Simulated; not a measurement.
NbP, element substitutions

Consider NbP (space group I4_1md, No. 109).

```
CELL_PARAMETERS angstrom
     -1.67354     1.67354     5.71338
      1.67354    -1.67354     5.71338
      1.67354     1.67354    -5.71338
ATOMIC_POSITIONS crystal
  Nb 0.99928 0.99928 0.00000
  Nb 0.74928 0.24928 0.50000
  P  0.41672 0.41672 0.00000
  P  0.16672 0.66672 0.50000
```

Each row replaces one element on all its sites; cell and atoms are relaxed.

All numbers come from an electronic-structure code, PBE, PAW, cutoff 420 eV, spin-orbit coupling left out.

```tsv
variant	shortest interatomic distance	space group
base	4.804 bohr	I4_1md (No. 109)
P → C	4.232 bohr	I4_1md (No. 109)
P → Pd	5.356 bohr	I4_1/amd (No. 141)
P → Ru	4.973 bohr	I4_1md (No. 109)
P → Au	5.476 bohr	I4_1/amd (No. 141)
```

Swap products start from the parent's structure and symmetry; they can be hypothetical, and stability was not tested. All five were run without spin polarisation. NbP itself is a known compound in this structure, the TaAs type. NbPd, NbRu and NbAu changed shape or symmetry markedly on relaxing and may have left the parent's structure type.
